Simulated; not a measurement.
Model: Si(100) 2x1 dimer surface, one row of 4 dimers, 5 layers, bottom layer H-capped and fixed, every top atom capped by H; cell 7.7 x 15.3 Å; about 5 Å thick over its heavy atoms, 24 atoms held; the lower dihydride is canted and the layers over it are shifted sideways by a few tenths of an Å, alike in all states. These are PBE-D3(BJ) (plane waves to 420 eV, PAW) values and carry that method's errors. k mesh 2 x 1 x 1. Some slab states, those with an expected open shell, are spin-polarised and the others are not. Results hold for this slab, coverage and mesh. All energies are electronic energies at 0 K, without vibrations. Relaxed states are local minima reached from one prepared geometry each.

One F a cell is brought to Si(100)-2x1:H. Relaxed result near the molecule:

| atom | x (Å) | y (Å) | z (Å) |
|---|---|---|---|
| Si(34) | 4.036 | 8.256 | 7.645 |
| Si(35) | 4.050 | 12.198 | 7.654 |
| Si(36) | 8.739 | 10.225 | 6.371 |
| Si(38) | 5.213 | 10.226 | 7.057 |
| Si(42) | 6.684 | 10.207 | 5.147 |
| H(60) | 4.449 | 8.013 | 9.072 |
| H(61) | 8.771 | 8.307 | 8.990 |
| H(62) | 8.784 | 12.112 | 8.991 |
| H(63) | 4.468 | 12.418 | 9.083 |
| F(a0) | 6.371 | 10.226 | 8.255 |

What is the adsorption energy against the free F and the slab before, and how much of it is dispersion?

-3.52 eV (negative: bound); the D3 term gives -0.12 eV of it, the free F being spin-polarised. Bonds to the surface: Si(38)-F(a0) 1.67 Å. Si(38) is a second-layer atom, not one of the H-capped dimer atoms: F has pulled it upwards and broken one of its bonds to the layer below, so the energy includes the loss of that Si-Si bond.

This adsorbed start lies 0.18 eV over the lowest one found with the same atoms.
